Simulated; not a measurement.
Structures of equal composition on the (111) surface of fcc Pd: a pseudomorphic layer of Cu in the host's stacking; a pseudomorphic layer of Cu in the other hollow. The slabs share one bottom face, and each structure is named by its start. These are constructed structures in small cells; real faces may alloy, dewet or reconstruct in larger ones, and not all known structures of the face are among them. Slabs of six Pd layers with the Cu layer on top, Fermi-Dirac smearing of 0.1 eV. Bottom of the slabs: a bare face, its two planes held. Relaxed from the named starts with such symmetry as they have, on meshes of like density; energies extrapolated to zero smearing; no spin-orbit coupling, no U. Spin-polarised runs, if any, are marked in brackets, and their order is one that fits the cell; the others ran without spin.

The numbers are results of PBE (plane waves to 420 eV, PAW), not measurements.

Question: Order them by energy per 1x1 cell (lowest first) at the level PBE.

Answer: a pseudomorphic layer of Cu in the host's stacking (0.000 eV), a pseudomorphic layer of Cu in the other hollow (0.021 eV)
